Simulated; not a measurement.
Consider PbS in the rock salt structure (space group Fm-3m, No. 225; a = 5.903 Å).

Perturbation: hydrostatic tension (pressure −2 GPa).

Levels (PAW): PBEsol (420 eV, no spin-orbit coupling); HSE06 (420 eV, spin-orbit coupling left out).

The geometry is relaxed with PBEsol.

| Property | Result |
|---|---|
| PBEsol band gap | 0.33 eV |

Task: What does HSE06 give at this geometry for the band gap?

Result: The band gap grows by 0.55 eV (0.33 eV → 0.88 eV).

Single points use the geometry relaxed with PBEsol. The hybrid gap comes from the SCF mesh plus the semilocal run's edge points and a few special points and is an upper bound. Spin-orbit coupling, missing from the scalar runs, can matter with Pb. Load acts through the strain it causes; cell and atoms are relaxed under it. Stability against distortions was not tested. The base started in P3_121 and relaxed to Fm-3m at this level.
